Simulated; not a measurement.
A structure of wurtzite ZnS, (11-20) cell, strained to CdS (ZnS held in this type, which need not be the stable form; held in plane at the lattice of CdS) off equilibrium:

```xyz
8
Lattice="7.2681 0.0000 0.0000 0.0000 6.8289 0.0000 0.0000 0.0000 3.5994" Properties=species:S:1:pos:R:3 pbc="T T T"
Zn     0.0000     0.0000     0.0000
S      0.0000     2.5677     0.0000
Zn     4.8454     3.4144     0.0000
S      4.8454     5.9821     0.0000
Zn     3.6340     0.0000     1.7997
S      3.6340     2.5677     1.7997
Zn     1.2113     3.4144     1.7997
S      1.2113     5.9821     1.7997
```

Computed with PBE (plane waves to 420 eV, PAW). No spin–orbit coupling. Its k-point mesh 4×5×9, Fermi–Dirac width 0.01 eV.

Task: What forces act on the atoms (eV/Å, in the order given), and what is the pressure?

Result: 
| atom | Fx | Fy | Fz |
|---|---|---|---|
| Zn1 | -0.257 | 0.197 | 0.000 |
| S2 | -0.439 | -0.197 | 0.000 |
| Zn3 | 0.257 | 0.197 | 0.000 |
| S4 | 0.439 | -0.197 | 0.000 |
| Zn5 | -0.257 | 0.197 | 0.000 |
| S6 | -0.439 | -0.197 | 0.000 |
| Zn7 | 0.257 | 0.197 | 0.000 |
| S8 | 0.439 | -0.197 | 0.000 |

Pressure: -4.21 GPa.
